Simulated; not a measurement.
**KZnF3: stress against strain**

KZnF3 (cubic perovskite, Pm-3m, 14.063 Å³/atom at rest) under an equal strain ε in the (001) plane with the normal axis free, as in a coherent film. PBE in a plane-wave DFT program (PAW, default set), 420 eV, 8×8×8 Γ-centred mesh, Fermi-Dirac smearing 0.05 eV; ions are relaxed within the symmetry of each cell. Stress is positive for a compressed cell.

Here s stands for strain and y for stress xx.

```csv
strain (%),stress xx (GPa)
-3.00,?
-1.20,1.60
-0.60,0.78
0.00,0.01
0.60,-0.72
1.20,-1.39
```

Fit y of the 5 rows that show it with a straight line. Means: s 0, y 0.056. About the means, the sum of products is -4.4880 and the sum of squares of s is 3.6000; the slope is their ratio. Least squares gives y = 0.056 - 1.2467·s. Residuals (row less fit): 0.048, -0.024, -0.046, -0.028, 0.050; standard error 0.053 (degrees of freedom: 3). The slope gives the biaxial elastic modulus of this plane = 125 ± 3 GPa.

**Question.** Estimate the missing y (s = -3.00); what did the run itself give?

**Answer.** y = 0.056 - 1.2467 × (-3.0) = 3.796 GPa. The calculation gives 4.41 GPa, 0.614 GPa above the prediction (10.6 % of the range of y in the table). The row lies outside the fitted rows, so this is an extrapolation. From the scatter of the fitted rows alone, a prediction at this place has a standard error of 0.101 GPa, so the miss is 6.1 times that.

One order more, fitted to all 11 runs of the series, follows each within 0.02, so the miss is the next term of a smooth law. The primitive cell can neither tilt nor turn polar against its symmetry, as such crystals can under strain. Rows are the converged runs of the series near zero and its far end; series whose fitted rows scatter by over a few per cent of the range, as at a crossing or softening among them, aren't shown in this form. Most that stay on the fit to the last digits aren't either.
